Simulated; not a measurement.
## Step by step: surface energy of the ScC(100) slab, the mean of its two faces

This concerns the surface energy of the ScC(100) slab, the mean of its two faces. Reaction: 4 ScC (rock salt) → cell A.

A: a slab of ScC (rock salt, Fm-3m) cut along (100), 8 atoms, oblique cell of 3.31 × 4.68 Å (11.0 Å²), symmetry P4/nmm within 0.02 Å, 7.0 Å thick under 16 Å of vacuum, in-plane vectors held at the crystal's; planes from bottom to top: ScC × 4; all atoms within 0.5 Å of the crystal's sites, in a cell too small to show a reconstruction; the host is a cell from a database of computed structures that this text hasn't matched to a measured one; spin state with PBE: run without spin.

Method: PAW, neutral cells at 0 K with nuclei at rest, on structures from PBE. The program runs with its default PAW set. Other levels take these structures. The lattices are those relaxed with PBE, so at other levels the solids can be strained, which adds to the spread. A dispersion term (D3(BJ), or D4 for r2SCAN) was computed beside these levels and is taken off wherever the name lacks it.

Total energies of the cells in eV, at zero smearing width. They compare only within one column; the weights balance every element.

```tsv
cell	atoms	weight	PBE	RPBE
A: ScC(100) slab	8	+1	-9546.39690	-9568.92756
ScC (rock salt)	2	−4	-2387.04503	-2392.61584
```

PBE: (-9546.39690) − 4 × (-2387.04503) = 1.7832 eV; dividing by 2 × 10.955 Å² and converting at 16.022 J/m² per eV/Å² gives 1.30 J/m².

RPBE: (-9568.92756) − 4 × (-2392.61584) = 1.5358 eV; dividing by 2 × 10.955 Å² and converting at 16.022 J/m² per eV/Å² gives 1.12 J/m².
